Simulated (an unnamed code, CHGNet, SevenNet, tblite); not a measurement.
How well does each level of theory give the elastic constant C11 of cubic perovskite KZnF₃?

Reference value: 134 ± 1 GPa (measured, temperature not stated, no zero-point or thermal correction; as tabulated in Vaitheeswaran et al. (2016), arXiv:1609.00541).

| level (code) | value (GPa) | cell (Å³/atom) | difference (%) |
|---|---|---|---|
| GFN1-xTB (tblite) | 180 | 9.53 | +34 |
| CHGNet 0.3.0 | 112 | 14.12 | -16.4 |
| CHGNet-r²SCAN | 124 | 13.27 | -7.5 |
| SevenNet-0 | 117 | 14.04 | -12.7 |
| LDA (unnamed code) | 164 | 12.54 | +22 |
| PBE (unnamed code) | 115 | 14.06 | -14.2 |
| PBEsol (unnamed code) | 135 | 13.31 | +0.7 |
| r²SCAN (unnamed code) | 145 | 13.25 | +8.2 |
| HSE06 (unnamed code) | 130 | 13.57 | -3.0 |
| PBE0 (unnamed code) | 131 | 13.55 | -2.2 |

The reference's temperature isn't stated, so close values are not ranked against it.

The reference isn't brought to a static lattice, while the calculations are for one, so the differences are not the levels' errors alone. A static lattice is as a rule stiffer than a warm one, by over a tenth in soft solids.  GFN1-xTB: the relaxed volume lies over a fifth from the starting cell. GFN1-xTB: the method was fitted mainly to molecules. GFN1-xTB: the run uses a supercell at the zone centre in place of a k mesh. Each level is taken at its own relaxed cell. Cutoffs differ between the levels. The unnamed code's density-functional and Hartree–Fock values are scalar-relativistic unless marked +SOC, with PAW data made under PBE.

Machine-learned potentials (CHGNet 0.3.0, CHGNet-r²SCAN, SevenNet-0) are trained on DFT data: a solid inside that data is no test of them.

Differences are worked out from the printed values.

The unnamed code is a quantum-chemistry and plane-wave program.
